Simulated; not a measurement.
A periodic model of molten C₁₂Sb₁₂S₃₆: The frame is taken from the liquid, at a set temperature of 1300 K (mean kinetic temperature of the stretch 1304 K), run with the CHGNet potential and a short-range wall. The volume is set by the preparation, not predicted. It is a model cell: composition and starting density were chosen by hand, and all elements were melted together. Levels lie close to the Fermi energy in this frame, and no moments were tried. The stretch lasted under a few ps.

```yaml
crystal:
  lattice:
    - [11.40098, 0.00000, 0.00000]
    - [0.00000, 11.40098, 0.00000]
    - [0.00000, 0.00000, 11.40098]
  atoms:
    - { symbol: C, position: [0.67126, 0.96029, 0.35404] }
    - { symbol: C, position: [0.64694, 0.39296, 0.77861] }
    - { symbol: C, position: [0.08425, 0.76346, 0.96400] }
    - { symbol: C, position: [0.33693, 0.66085, 0.13903] }
    - { symbol: C, position: [0.99513, 0.35547, 0.89302] }
    - { symbol: C, position: [0.41491, 0.02505, 0.71702] }
    - { symbol: C, position: [0.73013, 0.18232, 0.96931] }
    - { symbol: C, position: [0.80114, 0.26899, 0.93428] }
    - { symbol: C, position: [0.90697, 0.26531, 0.88863] }
    - { symbol: C, position: [0.11940, 0.64283, 0.01648] }
    - { symbol: C, position: [0.73048, 0.26587, 0.57729] }
    - { symbol: C, position: [0.37013, 0.55442, 0.16722] }
    - { symbol: Sb, position: [0.15393, 0.22650, 0.79414] }
    - { symbol: Sb, position: [0.00231, 0.59596, 0.32286] }
    - { symbol: Sb, position: [0.50713, 0.36544, 0.52085] }
    - { symbol: Sb, position: [0.95437, 0.87551, 0.70445] }
    - { symbol: Sb, position: [0.81671, 0.79145, 0.21553] }
    - { symbol: Sb, position: [0.62052, 0.00733, 0.75886] }
    - { symbol: Sb, position: [0.15015, 0.21272, 0.40996] }
    - { symbol: Sb, position: [0.49253, 0.26029, 0.21224] }
    - { symbol: Sb, position: [0.38239, 0.98984, 0.21347] }
    - { symbol: Sb, position: [0.62309, 0.67389, 0.65147] }
    - { symbol: Sb, position: [0.16878, 0.53843, 0.56168] }
    - { symbol: Sb, position: [0.23819, 0.87294, 0.47738] }
    - { symbol: S, position: [0.78154, 0.07474, 0.05506] }
    - { symbol: S, position: [0.66351, 0.41911, 0.21640] }
    - { symbol: S, position: [0.55090, 0.51209, 0.10490] }
    - { symbol: S, position: [0.36592, 0.93238, 0.81358] }
    - { symbol: S, position: [0.43885, 0.63228, 0.52869] }
    - { symbol: S, position: [0.81394, 0.73571, 0.82491] }
    - { symbol: S, position: [0.24944, 0.16992, 0.20142] }
    - { symbol: S, position: [0.01740, 0.43214, 0.75895] }
    - { symbol: S, position: [0.79215, 0.60846, 0.33304] }
    - { symbol: S, position: [0.59501, 0.83731, 0.32513] }
    - { symbol: S, position: [0.10623, 0.33376, 0.99008] }
    - { symbol: S, position: [0.30700, 0.65911, 0.67239] }
    - { symbol: S, position: [0.82320, 0.95570, 0.35211] }
    - { symbol: S, position: [0.51175, 0.42252, 0.75296] }
    - { symbol: S, position: [0.98386, 0.38660, 0.46271] }
    - { symbol: S, position: [0.43542, 0.09494, 0.59975] }
    - { symbol: S, position: [0.00133, 0.33892, 0.26587] }
    - { symbol: S, position: [0.28417, 0.34671, 0.58303] }
    - { symbol: S, position: [0.46490, 0.11414, 0.05413] }
    - { symbol: S, position: [0.94762, 0.13003, 0.81718] }
    - { symbol: S, position: [0.73704, 0.41541, 0.90474] }
    - { symbol: S, position: [0.95673, 0.74391, 0.53661] }
    - { symbol: S, position: [0.15469, 0.05345, 0.55658] }
    - { symbol: S, position: [0.04025, 0.56706, 0.10166] }
    - { symbol: S, position: [0.28324, 0.74983, 0.26310] }
    - { symbol: S, position: [0.01999, 0.86541, 0.02407] }
    - { symbol: S, position: [0.07163, 0.72741, 0.80289] }
    - { symbol: S, position: [0.77284, 0.15634, 0.68783] }
    - { symbol: S, position: [0.72978, 0.41580, 0.63923] }
    - { symbol: S, position: [0.66470, 0.86754, 0.58619] }
    - { symbol: S, position: [0.30011, 0.42875, 0.22475] }
    - { symbol: S, position: [0.72494, 0.24929, 0.43548] }
    - { symbol: S, position: [0.58521, 0.17509, 0.92171] }
    - { symbol: S, position: [0.28306, 0.63181, 0.99110] }
    - { symbol: S, position: [0.74284, 0.86196, 0.93531] }
    - { symbol: S, position: [0.59120, 0.08568, 0.31788] }
```

Calculation: PBE-D3(BJ), scalar-relativistic without spin-orbit coupling (plane waves to 420 eV, PAW). Sampling: one k-point at (1/4, 1/4, 1/4); Fermi-Dirac width 0.1 eV; no spin polarisation. One k-point is coarse where levels lie close to the Fermi energy, as here: forces can move by some tenths of an eV/Å on a denser mesh.

**Question.** What static pressure (without the ions' kinetic part) does the frame have on this sampling and cutoff?

**Answer.** 0.55 GPa

**Question.** List the forces that the calculation returns.

**Answer.** 
```
atom     Fx     Fy     Fz
----  -----  -----  -----
C1     0.12   0.13  -1.59
C2     4.01   0.24  -0.36
C3     1.10  -5.43  -2.71
C4    -2.09   2.87   0.10
C5     0.04   0.04  -1.14
C6    -0.05  -1.38   1.34
C7    -1.71  -3.25   1.94
C8    -1.33   3.72  -0.89
C9     2.42  -1.60  -0.49
C10    2.38   3.45  -2.05
C11    0.03  -0.30   2.04
C12    1.22  -5.61   1.65
Sb13  -0.39   0.12   0.08
Sb14   0.62  -0.26   0.90
Sb15  -0.43   0.87   0.82
Sb16  -0.65  -0.46  -0.52
Sb17  -0.43  -1.08  -0.33
Sb18   1.16  -1.33   0.11
Sb19  -0.44   1.53  -0.76
Sb20  -0.49   2.40   0.59
Sb21  -0.73  -1.62   1.99
Sb22   0.09  -0.08   0.40
Sb23  -0.73  -0.45  -0.56
Sb24   0.03  -0.21  -0.28
S25    0.04  -0.30   0.47
S26   -1.26  -0.02  -0.43
S27   -0.14   0.17   0.29
S28   -0.45   0.66  -0.49
S29   -0.60  -0.08   0.41
S30   -0.46   0.50   0.09
S31    0.18  -1.12   0.50
S32    0.21   0.04   0.08
S33   -0.26   0.06  -0.19
S34   -0.16  -0.93  -0.51
S35    0.71  -0.09   0.35
S36    1.37   0.17  -0.25
S37   -0.02   1.05   0.76
S38   -3.06   0.30   0.15
S39    0.08  -0.44  -0.99
S40   -0.38   0.80  -1.29
S41   -0.19   0.42   1.52
S42    0.03   0.07  -0.43
S43    0.36   0.45  -1.84
S44    2.13   0.80   0.88
S45   -1.06   0.24   0.12
S46    0.60   0.15   0.22
S47   -0.48  -0.74   0.56
S48   -1.29  -1.55   0.45
S49    0.36  -0.15  -1.76
S50   -1.56   3.53   1.94
S51    1.81  -0.20   1.32
S52   -1.13   0.89  -1.86
S53    0.05  -1.28  -0.13
S54   -0.07   0.40   0.73
S55    1.85   1.79  -0.57
S56    0.60  -0.14  -0.87
S57   -0.28   1.44  -0.68
S58   -0.94   0.83   0.64
S59   -0.28   0.21  -0.82
S60   -0.06  -0.25   1.33
```
(forces in eV/Å)
